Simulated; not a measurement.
## Response to strain in Na3Sb

Base system: Na₃Sb (space group P6_3/mmc, No. 194).

```xyz
8
Lattice="5.3122 0.0000 0.0000 -2.6561 4.6005 0.0000 0.0000 0.0000 9.4529" Properties=species:S:1:pos:R:3 pbc="T T T"
Sb     0.0000     3.0670     2.3632
Sb     2.6561     1.5335     7.0896
Na     0.0000     0.0000     2.3632
Na     0.0000     0.0000     7.0896
Na     0.0000     3.0670     5.5057
Na     2.6561     1.5335     0.7792
Na     0.0000     3.0670     8.6736
Na     2.6561     1.5335     3.9472
```

Strains are applied to the cell and any free atomic positions relax.

Calculations: PBEsol (PAW, no spin-orbit coupling).

Notes on the quantities. pressure: mean of the normal stresses, compression positive.

| isotropic strain (%) | pressure (GPa) |
|---|---|
| 0 | 0.0 |
| 0.75 | -0.4 |
| 1.5 | -0.8 |
| 2.25 | ? |
| 3 | -1.5 |

Fit P = P₀ − Bδ + Cδ² with δ = (1 + ε)³ − 1 to the rows shown and predict the withheld row.

Least squares on the printed values gives P₀ = 0.0 GPa, B = 18.7 GPa (at held cell shape), C = 26.5 GPa (largest residual 0.0 GPa); this predicts -1.2 GPa, and the run gives -1.2 GPa, in agreement. The pressures are rounded to 0.1 GPa, which is enough for this interpolation but leaves B rough and C poorly determined, so neither should be read as a precise property of the material.

Stability against distortions was not tested.
